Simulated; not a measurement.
**SiC with two functionals, pressure −1 GPa**

Start from SiC in the wurtzite structure (space group P6_3mc, No. 186; a = 3.0919 Å, c = 5.0742 Å).

(Cell as relaxed with PBE.)

Levels (PAW, earlier PAW set): PBE (420 eV, scalar-relativistic without spin-orbit coupling); r2SCAN (500 eV, spin-orbit coupling left out).

Each level relaxes its own structure.

```csv
base,PBE,r2SCAN
volume per atom,10.50 Å³,10.34 Å³
lattice parameter a,3.092 Å,3.075 Å
band gap,2.31 eV,2.65 eV
```

Modification: hydrostatic tension (pressure −1 GPa).

| quantity | PBE | r2SCAN |
|---|---|---|
| smallest direct gap | 3.94 eV | ? |
| gap character | indirect, Γ → K | ? |
| band gap | 2.32 eV | ? |

Task: Given the PBE results, estimate those of r2SCAN.

Result: 
- smallest direct gap, r2SCAN: 4.47 eV
- gap character, r2SCAN: indirect, Γ → K
- band gap, r2SCAN: 2.66 eV

PBE's smallest direct gap lies 0.53 eV below r2SCAN's; PBE's band gap lies 0.34 eV below r2SCAN's; the two agree on the gap character. Neither level is exact; r2SCAN is the comparison here, not a measurement.

Load acts through the strain it causes; cell and atoms are relaxed under it. Stability against distortions was not tested.
